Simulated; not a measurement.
Consider Co$_{7}$W$_{6}$ (space group R-3m, No. 166; a = 4.7498 Å, c = 25.5776 Å (hexagonal axes); ferromagnetic; the μ phase of the Co–W system).

(Cell as relaxed with PBE.)

Levels (PAW): PBE (420 eV, spin-orbit coupling left out); PBEsol (420 eV, no spin-orbit coupling).

Each level relaxes its own structure.

| quantity | PBE | PBEsol |
|---|---|---|
| volume per atom | 12.81 Å³ | [?] |
| lattice parameter a | 4.750 Å | [?] |
| lattice parameter c | 25.578 Å | [?] |
| band gap | zero | [?] |
| magnetic state | ferromagnetic | [?] |
| largest site moment | 1.05 μB | [?] |

Task: Predict the PBEsol column.

Result: 
- volume per atom, PBEsol: 12.39 Å³
- lattice parameter a, PBEsol: 4.697 Å
- lattice parameter c, PBEsol: 25.295 Å
- band gap, PBEsol: zero
- magnetic state, PBEsol: ferromagnetic
- largest site moment, PBEsol: 0.86 μB

PBE's volume per atom lies 0.42 Å³ above PBEsol's (3.4 %); PBE's lattice parameter a lies 0.053 Å above PBEsol's (1.1 %); PBE's lattice parameter c lies 0.2821 Å above PBEsol's (1.1 %); PBE's largest site moment lies 0.19 μB above PBEsol's; the two agree on the band gap and magnetic state. Neither level is exact; PBEsol is the comparison here, not a measurement.

The magnetic state is the one reached from the starting moments; the real material's order can differ, and small cells can't hold many antiferromagnetic ones. Stability against distortions was not tested. Starting moments died away, wholly or in part, for the base; another magnetic solution may exist.
